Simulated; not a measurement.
A 95-atom cell of Mg on the Al site + N vacancy in wurtzite AlN, charge 0, off equilibrium (a step of a relaxation). Method: PBE, PAW (plane waves to 420 eV). 2×2×2 shifted k-points, no spin polarisation. The relaxation began from the geometry relaxed at the charge before, with small random moves.

```
95
Lattice="9.391 0.000 0.000 0.000 10.844 0.000 0.000 0.000 10.036" Properties=species:S:1:pos:R:3 pbc="T T T"
Mg     0.020     1.849     5.007
Al     0.018     3.614     2.185
Al     1.596     0.888     2.490
Al     1.550     4.522     5.034
N      0.006     1.796     1.888
N      1.653     0.848     4.364
N      1.600     4.524     1.882
Al    -0.004     1.758     9.967
Al    -0.015     3.614     7.549
Al     1.575     0.912     7.538
Al     1.609     4.549     9.986
N     -0.001     1.841     7.045
N     -0.005     3.635     9.520
N      1.588     0.885     9.431
N      1.566     4.540     6.928
Al    -0.005     7.227     5.007
Al     0.003     9.039     2.497
Al     1.565     6.331     2.501
Al     1.592     9.933     4.990
N      0.003     7.219     1.909
N      0.000     9.024     4.416
N      1.570     6.290     4.422
N      1.569     9.925     1.891
Al     0.001     7.237    10.025
Al     0.004     9.049     7.505
Al     1.568     6.343     7.514
Al     1.573     9.924    10.022
N     -0.001     7.233     6.918
N      0.002     9.036     9.421
N      1.570     6.340     9.421
N      1.569     9.935     6.915
Al     3.123     1.788     4.985
Al     3.136     3.610     2.516
Al     4.702     0.904     2.504
Al     4.695     4.512     5.005
N      3.138     1.811     1.894
N      3.081     3.631     4.414
N      4.697     0.921     4.414
N      4.696     4.501     1.919
Al     3.142     1.798    10.026
Al     3.141     3.604     7.513
Al     4.691     0.896     7.512
Al     4.695     4.511    10.036
N      3.122     1.798     6.921
N      3.145     3.609     9.422
N      4.697     0.901     9.419
N      4.694     4.516     6.913
Al     3.146     7.230     5.008
Al     3.135     9.036     2.501
Al     4.696     6.317     2.495
Al     4.695     9.948     4.996
N      3.130     7.220     1.904
N      3.142     9.015     4.412
N      4.698     6.308     4.415
N      4.700     9.938     1.904
Al     3.141     7.235    10.029
Al     3.133     9.044     7.511
Al     4.693     6.322     7.521
Al     4.698     9.935    10.022
N      3.139     7.225     6.918
N      3.140     9.032     9.425
N      4.697     6.318     9.433
N      4.697     9.939     6.911
Al     6.287     1.803     5.000
Al     6.257     3.609     2.523
Al     7.804     0.903     2.526
Al     7.865     4.515     5.050
N      6.260     1.812     1.889
N      6.305     3.615     4.412
N      7.734     0.875     4.359
N      7.798     4.543     1.899
Al     6.254     1.797    10.028
Al     6.251     3.599     7.510
Al     7.821     0.913     7.535
Al     7.777     4.547     9.996
N      6.271     1.820     6.920
N      6.255     3.614     9.418
N      7.806     0.886     9.426
N      7.826     4.525     6.905
Al     6.250     7.233     5.005
Al     6.262     9.039     2.499
Al     7.827     6.326     2.505
Al     7.822     9.929     5.005
N      6.266     7.222     1.905
N      6.252     9.018     4.412
N      7.844     6.302     4.410
N      7.828     9.926     1.889
Al     6.255     7.238    10.029
Al     6.262     9.039     7.507
Al     7.826     6.349     7.517
Al     7.824     9.928    10.027
N      6.259     7.222     6.917
N      6.255     9.027     9.423
N      7.827     6.338     9.421
N      7.825     9.939     6.911
```

Question: Which atoms (counted from 1) feel the largest forces, and how much energy is released by the end of this relaxation?

Answer: 
```tsv
atom	Fx	Fy	Fz	size (eV/Å)
N79	0.01	0.00	0.92	0.92
Al67	-0.06	0.18	-0.87	0.89
N70	0.29	-0.52	0.50	0.77
N37	0.57	-0.39	0.09	0.70
N22	-0.08	0.65	-0.18	0.68
Al2	-0.36	0.24	0.48	0.65
```
Relaxation lowers the energy by 0.28 eV.
